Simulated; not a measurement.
For rutile RuO2, PBE (plane waves, PAW) gives:

| Property | Value |
|---|---|
| equilibrium lattice constant a | 4.523 Å |
| c axis length | 3.119 Å |
| bulk modulus | 251 GPa |
| cohesive energy | 5.36 eV/atom |
| magnetic moment per Ru (antiferromagnetic start) | 0.00 μB |

Task: What does r²SCAN (PAW) give for the same quantities?

Result: 
- lattice constant a: 4.480 Å (shrinks by 1.0 %)
- lattice parameter c: 3.107 Å (shrinks by 0.4 %)
- bulk modulus: 280 GPa (grows by 12 %)
- cohesive energy: 5.18 eV/atom (falls by 0.18 eV/atom)
- magnetic moment per Ru (antiferromagnetic): 0.76 μB (grows by 0.76 μB)

For comparison: lattice constant a 4.497 Å (measured, room temperature, not corrected to a static lattice; as tabulated in Hiroi (2015), arXiv:1503.02262); lattice parameter c 3.105 Å (measured, room temperature, no zero-point or thermal correction; as tabulated in Hiroi (2015), arXiv:1503.02262); bulk modulus 270 GPa (measured, room temperature, no zero-point or thermal correction; as tabulated in LI and ZENG (2008), arXiv:0807.3251).

Changes are worked out from the printed values.

Unless a cell is named, each level is at its own relaxed cell (PBE 10.64, r²SCAN 10.39 Å³/atom).

The lattice constants, bulk moduli and cohesive energies are for the crystal run without spin. The moments come from separate antiferromagnetic runs with their own relaxed cells; under r²SCAN that cell has a = 4.498 Å and c = 3.110 Å, so the r²SCAN values above without spin aren't those of the magnetic state. The free Ru atom behind the cohesive energies was set to 2 μB with PBE and 4 μB with r²SCAN, so part of their difference may come from the atom.

The program's density-functional and Hartree–Fock values are scalar-relativistic unless marked +SOC, with PAW data made under PBE.
